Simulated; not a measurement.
**The (21-30) surface of wurtzite ZnO in its 1x1 cell (cut with top plane O + Zn, bottom plane O + Zn), outermost plane spacing 0.36 Å in the ideal cut**

Level of theory: PBE (plane waves to 420 eV, PAW).

Slab: 44 atoms, O22Zn22, 11.1 Å thick at the start; k 5x3x1, smearing 0.025 eV, dipole-corrected; all atoms relaxed; held to the start's symmetry, so lower structures may exist; no spin, no spin-orbit, no U.

```
Item                                                                                                 Result
-------------------------------------------------------------------  --------------------------------------
surface energy (mean of both faces)                                                               0.89 J/m²
surface energy before relaxation                                                                  1.23 J/m²
ionisation potential (bulk valence edge below the top vacuum level)                                 6.10 eV
electron affinity (the ionisation potential less the bulk band gap)                                 5.36 eV
energy released by relaxation                                                                       1.95 eV
cost                                                                 about 14 core-minutes (a rough figure)
```
